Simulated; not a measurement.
A self-consistent single point of a (110) slab of GaAs (cut from a parent of space group no. 216; 8 atoms in the cell) with the unnamed code.

Computed with PBEsol, default PAW files made with PBE (plane waves; the unnamed code).

```yaml
crystal:
  lattice:
    - [5.67825, 0.00000, 0.00000]
    - [0.00000, 4.01513, 0.00000]
    - [0.00000, 0.00000, 20.02272]
  atoms:
    - { symbol: As, position: [0.25000, 0.25000, 0.34960] }
    - { symbol: As, position: [0.75000, 0.75000, 0.44987] }
    - { symbol: As, position: [0.25000, 0.25000, 0.55014] }
    - { symbol: As, position: [0.75000, 0.75000, 0.65040] }
    - { symbol: Ga, position: [0.00000, 0.25000, 0.44987] }
    - { symbol: Ga, position: [0.50000, 0.75000, 0.34960] }
    - { symbol: Ga, position: [0.00000, 0.25000, 0.65040] }
    - { symbol: Ga, position: [0.50000, 0.75000, 0.55014] }
```

Reference input (self-consistent single point, DFT, PBEsol, plane waves, default PAW files made with PBE): basis.ecutwfc = 420 eV; kpoints.mp_grid.grid = 3 5 1; hamiltonian.xc = pbesol; hamiltonian.pseudopotentials = {kind: paw} (the program's default PAW files); scf.occupations.method = fermi_dirac; scf.occupations.width = 0.02 eV. This run's input differs from it in these lines:

Unnamed-code input:
```diff
@@ -19,3 +19,3 @@
   mp_grid:
-    grid: [3, 5, 1]
+    grid: [3, 4, 1]
 hamiltonian:
```

The program printed (abridged):

```
SCF iter   1: F=—  HF=-34224.088321 eV  |F-HF|=—  |Δ(HF+E_count)|=         —  Δρ=1.65e-3  dr2=2.24e-2  ethr=1.77e-3  ⟨swp⟩=6.8  Hψ=1503  notcnv=0  defer=6
all-band conjugate gradients solve this SCF's bands
preconditioner: auto → Resta (q_TF=auto, 2.159 Å⁻¹)
SCF iter   2: F=—  HF=-34224.081046 eV  |F-HF|=—  |Δ(HF+E_count)|=   7.27e-3  Δρ=9.04e-4  dr2=3.96e-3  ethr=2.00e-5  ⟨swp⟩=2.5  Hψ=736  notcnv=0  defer=31
   [... lines left out ...]
SCF iter   5: F=—  HF=-34224.082249 eV  |F-HF|=—  |Δ(HF+E_count)|=   6.31e-5  Δρ=4.93e-5  dr2=5.72e-5  ethr=9.65e-8  ⟨swp⟩=2.0  Hψ=593  notcnv=0  defer=31
SCF iter   6: F=—  HF=-34224.082276 eV  |F-HF|=—  |Δ(HF+E_count)|=   2.73e-5  Δρ=2.29e-5  dr2=3.34e-6  ethr=5.10e-8  ⟨swp⟩=2.0  Hψ=424  notcnv=0  defer=31
SCF iter   7: F=—  HF=-34224.082279 eV  |F-HF|=—  |Δ(HF+E_count)|=   2.86e-6  Δρ=8.53e-6  dr2=2.86e-7  ethr=2.98e-9  ⟨swp⟩=3.0  Hψ=713  notcnv=0  defer=31
SCF iter   8: F=-34224.082279 eV  HF=-34224.082279 eV  |F-HF|=4.20e-8  |Δ(HF+E_count)|=   2.19e-7  Δρ=2.98e-6  dr2=2.85e-8  ethr=8.93e-11  ⟨swp⟩=13.8  Hψ=2082  notcnv=0
SCF 1 converged in 8 iterations: F = -34224.082279 eV  dr2 = 2.85e-8
Free energy (F): -34224.082279 eV
Internal energy: -34224.082279 eV  (E = F + TS)
E sigma→0 (E₀):  -34224.082279 eV
Entropy (-TS):   -0.000000 eV (-0.000 meV/atom)
Fermi energy:    0.542177 eV
--- Forces (eV/Å), atoms counted from 1 ---
  atom   1  As     0.19651704     0.00000000    -1.02929974
  atom   2  As     0.59173442     0.00000000    -0.57256136
  atom   3  As     0.59173442     0.00000000     0.57256136
  atom   4  As     0.19651704     0.00000000     1.02929974
  atom   5  Ga     0.05374308    -0.00000000     0.00862623
  atom   6  Ga    -0.84202087     0.00000000     1.21808542
  atom   7  Ga    -0.84202087     0.00000000    -1.21808542
  atom   8  Ga     0.05374308    -0.00000000    -0.00862623
--- Stress (GPa, compression-positive) ---
       -0.977650       0.000000       0.000000
        0.000000      -0.598540       0.000000
        0.000000       0.000000      -0.001588
  P = ⅓ Tr σ = -0.5259 GPa (-5.259 kbar)
  The stress holds the Pulay correction. Without it, at fixed plane waves, as pw.x and ABINIT print it: P = -0.5377 GPa
```

The run converged in 8 iterations. Against the reference run the free energy rises by 8.9 meV/atom, the largest force hardly changes (1.488 to 1.481 eV/Å) and the gap on the mesh goes from 0.572 to 0.533 eV.

The starting cell has typed, rounded lattice constants, without a prior relaxation at this level. The slab is cut from that crystal, and its faces are unrelaxed. Its lattice was rescaled by up to half a per cent. Spin polarisation is off, though cut faces can carry moments; a gap of a slab can lie between surface states. Forces in this geometry exceed 1 eV/Å.
